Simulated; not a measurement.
A run: TiTe2 with a change (x(Sb) = 0.25, 6 atoms, Cm); r2SCAN+rVV10 (PAW; 500 eV plane waves; without spin-orbit coupling).

Input:

Input:
```yaml
crystal:
  lattice:
    - [7.225055821, -1.8657648591, 0]
    - [7.225055821, 1.8657648591, 0]
    - [-2.918567994, 0, 5.8524101387]
  atoms:
    - { symbol: Ti, position: [0.9999627769, 0.9999627769, 0.998224705] }
    - { symbol: Ti, position: [0.4985432685, 0.4985432685, 0.4987897334] }
    - { symbol: Sb, position: [0.1352347466, 0.1352347466, 0.8010734848] }
    - { symbol: Te, position: [0.631060235, 0.631060235, 0.2970038563] }
    - { symbol: Te, position: [0.8673317071, 0.8673317071, 0.200834416] }
    - { symbol: Te, position: [0.367867266, 0.367867266, 0.7040738047] }
basis: { ecutwfc: 500, ecutrho_ratio: 4, xc_grid: 4, fft_grid_basis: typed }
kpoints: { mp_grid: { grid: [13, 13, 8] } }
hamiltonian:
  xc: r2scan
  dispersion: rvv10
  pseudopotentials: { kind: paw }
scf: { occupations: { method: fermi_dirac, width: 0.05 }, convergence: { dr2_threshold: 0.0000000006 } }
output: { forces: true, stress: true }
checkpoint: { write: state.ck, write_every: 1000 }
```

Output (explanatory and most iteration lines left out):

```
Pseudopotential: Ti, paw, valence charge 12
Pseudopotential: Sb, paw, valence charge 15
Pseudopotential: Te, paw, valence charge 16
Crystal: 6 atoms, lattice volume = 157.784 Å³
Basis set: ecut = 500 eV, 4015 PW (Γ), exchange–correlation on 240×240×192 points (64 copies of the dense FFT grid, shifted against one another)
Bands: 50, of which v1, the nominal top of the filled ones, is band 44 counted from 1 (43 counted from 0)
Symmetry: 2 space group operations
Space group: Cm (ITA 8), of the structure as read, at distance tolerance 5.4e-5 Å
k-points: 371 of 1352 (time reversal used)
Functional: x = r2scan, c = r2scan + rvv10(b = 11.95, C = 0.0093); τ floored in thin density (d = 2e-4 eV/Å³)
SCF iter   1: F=—  HF=-32486.832279 eV  |F-HF|=—  |Δ(HF+E_count)|=         —  Δρ=2.25e-2  dr2=1.70e0  dr2_τ=4.79e-2  ethr=1.77e-3  ⟨swp⟩=6.3  Hψ=72845  notcnv=0
SCF iter   2: F=—  HF=-32486.759802 eV  |F-HF|=—  |Δ(HF+E_count)|=   7.25e-2  Δρ=1.02e-2  dr2=2.00e-1  dr2_τ=4.03e-2  ethr=1.77e-3  ⟨swp⟩=3.0  Hψ=28010  notcnv=0  defer=63
SCF 1 converged in 13 iterations: F = -32486.757833 eV  dr2 = 1.62e-10
SCF converged after 13 iterations
Free energy (F): -32486.757833 eV
Internal energy: -32486.740286 eV  (E = F + TS)
E sigma→0 (E₀):  -32486.749060 eV
Entropy (-TS):   -0.017547 eV (-2.925 meV/atom)
Fermi energy:    10.214490 eV
--- Forces (eV/Å), atoms counted from 1 ---
  atom   1  Ti     0.00145789     0.00000000    -0.00058515
  atom   2  Ti     0.00001724     0.00000000     0.00041469
  atom   3  Sb    -0.00017628     0.00000000    -0.00154562
  atom   4  Te    -0.00012534     0.00000000     0.00215339
  atom   5  Te     0.00027376     0.00000000    -0.00144137
  atom   6  Te    -0.00143946     0.00000000     0.00104570
--- Stress (GPa, compression-positive) ---
        0.005224       0.000000      -0.000107
        0.000000       0.000379       0.000000
       -0.000107       0.000000       0.002317
  P = ⅓ Tr σ = 0.0026 GPa (0.026 kbar)
```

Each cell is one ordered arrangement of few atoms, which overstates ordering effects compared with a random alloy. Whether these cells are dynamically stable was not tested. The final runs are not spin-polarised. An odd electron count without spin: Ti2SbTe3. The cell was made from TiTe2 by this change: x(Sb) = 0.25, 6 atoms, Cm.
